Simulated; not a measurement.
```
CELL_PARAMETERS angstrom
     -0.01532     2.72404     2.72404
      2.72404    -0.01532     2.72404
      2.72404     2.72404    -0.01532
ATOMIC_POSITIONS crystal
  Al 0.00044 0.00044 0.00044
  P  0.74956 0.74956 0.74956
```

Computed with PBEsol with spin-orbit coupling, rigid bands (plane waves, PAW). Condition of this run: uniaxial stress along [111] of 1 GPa (compression positive) (the target of the relaxation). How the cell was made: cell and atoms relaxed with PBEsol, then loaded as said.

### Question
Predict the electron conductivity mass at 300 K from the conductivity along a cube axis (n e² τ/σ_xx), at low doping.

### Answer
0.33 mₑ. The stress makes it slightly heavier along [111] than across it.

### Question
Predict the hole conductivity mass at 300 K in the same way (n e² τ/σ_xx).

### Answer
0.59 mₑ. This hides a strong anisotropy: under this stress, holes are much lighter along [111] than across it.

### Question
And the band gap?

### Answer
1.39 eV at this level; semilocal functionals usually fall short of the measured gap.

Rigid bands, one relaxation time for all states, no polarons.
